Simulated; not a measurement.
Cell and atoms of amorphous Hf18O41Nb2: The frame is taken from the quench, at a set temperature of 300 K (mean kinetic temperature of the stretch 334 K), run with the CHGNet potential and a short-range wall. O atoms were pushed apart under 1.9 Å during the dynamics, to hinder bonds among them. The volume is set by the preparation, not predicted. It is a model cell: composition and starting density were chosen by hand, and all elements were melted together. The stretch lasted under a few ps.

```
Hf18Nb2O41
1.0
    9.25613     0.00000     0.00000
    0.00000     9.25613     0.00000
    0.00000     0.00000     9.25613
Hf O Nb
18 41 2
Direct
  0.99927   0.44687   0.94386
  0.34208   0.28730   0.77371
  0.33270   0.62072   0.96668
  0.22117   0.25080   0.16186
  0.85704   0.61045   0.31036
  0.05116   0.26182   0.55548
  0.28119   0.59828   0.56826
  0.72753   0.48527   0.60128
  0.51247   0.48288   0.23953
  0.82077   0.17011   0.09603
  0.07236   0.84164   0.98016
  0.33631   0.83531   0.29756
  0.60296   0.87437   0.52795
  0.43417   0.99039   0.97987
  0.67924   0.16414   0.70820
  0.22394   0.94007   0.65256
  0.90450   0.82977   0.65999
  0.54973   0.12588   0.28670
  0.51795   0.52935   0.02563
  0.27005   0.77892   0.11017
  0.08976   0.19354   0.34340
  0.57744   0.09673   0.51097
  0.52651   0.78445   0.93052
  0.10711   0.34629   0.78259
  0.70220   0.66579   0.15840
  0.67327   0.30429   0.21557
  0.01819   0.27416   0.06151
  0.82668   0.27566   0.60131
  0.26169   0.45632   0.10519
  0.61612   0.05507   0.08269
  0.34633   0.52755   0.76785
  0.99412   0.01055   0.12269
  0.28039   0.86045   0.85459
  0.30238   0.19411   0.96701
  0.91402   0.50903   0.14313
  0.10780   0.63500   0.92570
  0.82417   0.82166   0.44116
  0.92079   0.50225   0.48157
  0.39433   0.81571   0.58170
  0.55491   0.34873   0.68150
  0.47403   0.10407   0.79839
  0.79104   0.50707   0.85168
  0.79833   0.06911   0.30570
  0.11339   0.72176   0.61669
  0.35114   0.04488   0.18390
  0.01082   0.76538   0.25085
  0.69871   0.68834   0.66687
  0.18807   0.92229   0.42454
  0.79687   0.19265   0.87674
  0.23723   0.14494   0.63658
  0.73680   0.96132   0.68673
  0.40926   0.29390   0.29507
  0.37434   0.62371   0.35652
  0.64864   0.54286   0.40726
  0.85835   0.79482   0.91886
  0.21728   0.40062   0.54398
  0.98993   0.01385   0.55011
  0.54331   0.89308   0.32474
  0.05109   0.94686   0.79852
  0.97875   0.95578   0.33399
  0.70050   0.66760   0.95702
```

Level of theory: PBE, scalar-relativistic without spin-orbit coupling (plane waves to 420 eV, PAW). Sampling: the zone centre alone; Fermi-Dirac width 0.02 eV; no spin polarisation.

Task: What static pressure (without the ions' kinetic part) does the frame have on this sampling and cutoff?

Result: 2.29 GPa

Task: List the forces that the calculation returns.

Result: 
```json
[
 {"atom": "Hf1", "Fx": "-1.35", "Fy": "0.47", "Fz": "-1.04"},
 {"atom": "Hf2", "Fx": "-0.98", "Fy": "0.60", "Fz": "-1.66"},
 {"atom": "Hf3", "Fx": "-0.03", "Fy": "0.68", "Fz": "-1.37"},
 {"atom": "Hf4", "Fx": "-0.80", "Fy": "-0.14", "Fz": "1.11"},
 {"atom": "Hf5", "Fx": "0.67", "Fy": "0.92", "Fz": "-0.31"},
 {"atom": "Hf6", "Fx": "-0.28", "Fy": "-0.26", "Fz": "-0.25"},
 {"atom": "Hf7", "Fx": "-0.53", "Fy": "-0.34", "Fz": "0.66"},
 {"atom": "Hf8", "Fx": "0.01", "Fy": "-1.61", "Fz": "0.51"},
 {"atom": "Hf9", "Fx": "0.67", "Fy": "-1.47", "Fz": "0.18"},
 {"atom": "Hf10", "Fx": "0.02", "Fy": "-0.04", "Fz": "-0.29"},
 {"atom": "Hf11", "Fx": "-0.07", "Fy": "0.80", "Fz": "1.10"},
 {"atom": "Hf12", "Fx": "-0.50", "Fy": "0.52", "Fz": "1.80"},
 {"atom": "Hf13", "Fx": "0.69", "Fy": "-0.13", "Fz": "1.13"},
 {"atom": "Hf14", "Fx": "0.04", "Fy": "0.21", "Fz": "-1.21"},
 {"atom": "Hf15", "Fx": "-0.79", "Fy": "0.75", "Fz": "0.20"},
 {"atom": "Hf16", "Fx": "-1.36", "Fy": "-1.28", "Fz": "-0.03"},
 {"atom": "Hf17", "Fx": "0.39", "Fy": "0.42", "Fz": "0.91"},
 {"atom": "Hf18", "Fx": "1.60", "Fy": "0.19", "Fz": "0.91"},
 {"atom": "O19", "Fx": "0.71", "Fy": "-1.08", "Fz": "0.27"},
 {"atom": "O20", "Fx": "-0.18", "Fy": "0.35", "Fz": "-1.01"},
 {"atom": "O21", "Fx": "-0.12", "Fy": "-0.06", "Fz": "0.32"},
 {"atom": "O22", "Fx": "-0.72", "Fy": "-1.03", "Fz": "-1.19"},
 {"atom": "O23", "Fx": "0.83", "Fy": "-0.33", "Fz": "0.12"},
 {"atom": "O24", "Fx": "-0.21", "Fy": "-0.23", "Fz": "0.11"},
 {"atom": "O25", "Fx": "-1.27", "Fy": "0.86", "Fz": "-0.44"},
 {"atom": "O26", "Fx": "-0.12", "Fy": "0.25", "Fz": "-0.52"},
 {"atom": "O27", "Fx": "0.50", "Fy": "-0.95", "Fz": "0.92"},
 {"atom": "O28", "Fx": "1.20", "Fy": "0.83", "Fz": "-0.55"},
 {"atom": "O29", "Fx": "0.03", "Fy": "0.39", "Fz": "-0.29"},
 {"atom": "O30", "Fx": "0.16", "Fy": "-0.09", "Fz": "-0.60"},
 {"atom": "O31", "Fx": "0.23", "Fy": "0.31", "Fz": "-0.03"},
 {"atom": "O32", "Fx": "0.53", "Fy": "-0.70", "Fz": "-0.55"},
 {"atom": "O33", "Fx": "0.46", "Fy": "0.09", "Fz": "1.35"},
 {"atom": "O34", "Fx": "-0.05", "Fy": "-0.19", "Fz": "0.08"},
 {"atom": "O35", "Fx": "0.91", "Fy": "-0.73", "Fz": "-1.24"},
 {"atom": "O36", "Fx": "-0.19", "Fy": "-0.32", "Fz": "0.05"},
 {"atom": "O37", "Fx": "0.05", "Fy": "-0.49", "Fz": "0.47"},
 {"atom": "O38", "Fx": "0.18", "Fy": "-0.35", "Fz": "1.27"},
 {"atom": "O39", "Fx": "1.32", "Fy": "-0.53", "Fz": "-0.48"},
 {"atom": "O40", "Fx": "-0.20", "Fy": "1.08", "Fz": "-0.23"},
 {"atom": "O41", "Fx": "0.63", "Fy": "-0.74", "Fz": "-0.07"},
 {"atom": "O42", "Fx": "0.57", "Fy": "-0.11", "Fz": "0.29"},
 {"atom": "O43", "Fx": "0.77", "Fy": "-0.38", "Fz": "-0.33"},
 {"atom": "O44", "Fx": "-0.53", "Fy": "0.15", "Fz": "0.01"},
 {"atom": "O45", "Fx": "-0.24", "Fy": "-0.33", "Fz": "0.72"},
 {"atom": "O46", "Fx": "0.09", "Fy": "0.70", "Fz": "0.03"},
 {"atom": "O47", "Fx": "0.46", "Fy": "1.24", "Fz": "-0.18"},
 {"atom": "O48", "Fx": "0.84", "Fy": "-0.38", "Fz": "-1.92"},
 {"atom": "O49", "Fx": "0.56", "Fy": "0.16", "Fz": "3.08"},
 {"atom": "O50", "Fx": "0.33", "Fy": "1.67", "Fz": "0.06"},
 {"atom": "O51", "Fx": "-0.09", "Fy": "-1.47", "Fz": "0.05"},
 {"atom": "O52", "Fx": "-0.46", "Fy": "0.94", "Fz": "-0.12"},
 {"atom": "O53", "Fx": "-0.33", "Fy": "-0.29", "Fz": "0.14"},
 {"atom": "O54", "Fx": "-0.27", "Fy": "-0.17", "Fz": "-0.17"},
 {"atom": "O55", "Fx": "-0.22", "Fy": "-0.43", "Fz": "-0.11"},
 {"atom": "O56", "Fx": "0.60", "Fy": "0.94", "Fz": "-0.99"},
 {"atom": "O57", "Fx": "-0.18", "Fy": "0.04", "Fz": "0.24"},
 {"atom": "O58", "Fx": "-0.40", "Fy": "-0.35", "Fz": "-0.83"},
 {"atom": "O59", "Fx": "-1.61", "Fy": "-0.07", "Fz": "-0.90"},
 {"atom": "Nb60", "Fx": "-1.34", "Fy": "1.19", "Fz": "0.43"},
 {"atom": "Nb61", "Fx": "-0.60", "Fy": "0.35", "Fz": "0.38"}
]
```
(forces in eV/Å)
